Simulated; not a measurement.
The reference is an 8-atom supercell of AlRu in the CsCl type structure (space group Pm-3m, No. 221) at its relaxed geometry.

```
AlRu
1.0
    2.98261    -2.98261    -2.98261
   -2.98261     2.98261    -2.98261
    2.98261     2.98261     2.98261
Al Ru
4 4
Direct
  0.50000   0.50000   0.00000
  0.00000   0.00000   0.00000
  0.00000   0.50000   0.50000
  0.50000   0.00000   0.50000
  0.50000   0.50000   0.50000
  0.00000   0.00000   0.50000
  0.00000   0.50000   0.00000
  0.50000   0.00000   0.00000
```

Computed with an electronic-structure code, r2SCAN, PAW, cutoff 500 eV, no spin-orbit coupling, earlier PAW set.

Before the change:

| Quantity | Value |
|---|---|
| Mean distance from the defect site to its nearest host atoms | 2.58 Å |
| Pressure | 0.0 GPa |

Modification: one Al atom is removed, atoms relaxed at fixed cell, starting from a slightly rattled geometry.

Q: What happens to the mean distance from the defect site to its nearest host atoms and pressure?

A: The mean distance from the defect site to its nearest host atoms falls by 0.31 Å (2.58 Å → 2.27 Å); the pressure goes from zero to -11.1 GPa. This is no inward relaxation of the whole shell: the first value is for eight Ru neighbours, the second for only the four that move in. In this small cell each Ru atom lies midway between two periodic images of the vacancy and shifts towards one of them, so the other four neighbours move away.

The cell is small, so the values are those of an ordered compound at a high defect concentration; dilute-limit values will differ. All final runs are without spin polarisation. The defect cell is not spin-polarised.
